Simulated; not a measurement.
Cost and result by functional for the surface energy, mean of two unlike faces, of the (001) (indexed on the two-atom tetragonal cell) surface of TiAl in its 1x1 cell (cut with top plane Al, bottom plane Ti), outermost plane spacing 2.03 Å in the ideal cut, in the program (plane waves, PAW). Single points on the PBE structure, on one kind of machine; costs are rough ratios of the slab run's core time (references not counted) to the cheapest single point. r2SCAN's cost holds its higher cutoff (500 against 420 eV). Differences are taken against r2SCAN for comparison alone: no measured value is at hand, so the table doesn't rank accuracy.

Slab: 6 atoms, Al3Ti3, 10.2 Å thick at the start (thin: gaps and levels are the slab's own); k 13x13x1, smearing 0.1 eV, dipole-corrected; all atoms relaxed; start symmetry kept, larger cells not searched; no spin, no spin-orbit, no U. These notes are the PBE run's.

```csv
functional,relative cost,"surface energy, mean of two unlike faces, (J/m²)",less r2SCAN (J/m²)
RPBE,1,2.01,-0.29
LDA,1,2.32,0.02
PBEsol,1,2.27,-0.03
r2SCAN,3,2.30,0.00
PBE (the relaxed run's value),–,2.12,-0.18
```

The values span 0.31 J/m², while the single points' costs differ by a factor of roughly 3. Differences are of unrounded values.

The program is a code for electronic structure.
